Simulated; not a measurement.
The starting structures come from a database of crystals and need not be the phases stable at ambient conditions.

 Where the default PAW files enter, the runs use the earlier of the program's two default sets.

Here is the system:

```
LiNbO3
1.0
    5.26944     0.00000     0.00000
    2.63472     4.87763     0.00000
    2.63472     1.42318     4.33587
Li Nb O
2 2 6
Cartesian
  2.63472   1.57520   1.08397
  7.90416   4.72561   3.25191
  5.26944   3.15041   2.16794
  0.00000   0.00000   0.00000
  6.26967   3.84272   0.56208
  4.26921   2.45809   3.77379
  5.90370   4.72561   3.25191
  4.63518   1.57520   1.08397
  3.63495   4.18532   1.60586
  6.90393   2.11549   2.73002
```

Space group of this cell: R-3c, the centrosymmetric paraelectric structure of high temperatures, not the ferroelectric R3c phase stable at room temperature. The cell is taken as given; by r2SCAN its mean pressure is -9.4 GPa.

Calculation: r2SCAN (plane waves, PAW).

The current runs along the normal of the first two printed vectors; no spin-orbit coupling. Scaled by the factor s: both lengths across the current (ions clamped). The meshes follow the cell: 8×8×8 and 8×6 across at s = 0.98, 8×8×8 and 8×6 across at s = 1.00, 8×8×8 and 6×6 across at s = 1.02.

```
s     mean pressure (GPa)  band gap (eV)
----  -------------------  -------------
0.98                 -1.3              ?
1.00                 -9.4           2.81
1.02                -15.9           2.64
```

Take the slope of the band gap against ln s from the two given rows, extrapolate to s = 0.98, and say what the run there gives.

Slope = (2.64 − 2.81) / ln 1.02 = -8.58 eV. The line gives 2.81 + (-8.58) × ln 0.98 = 2.98 eV. The run gives 2.96 eV, 0.02 eV under the line, 14 % of the predicted step.
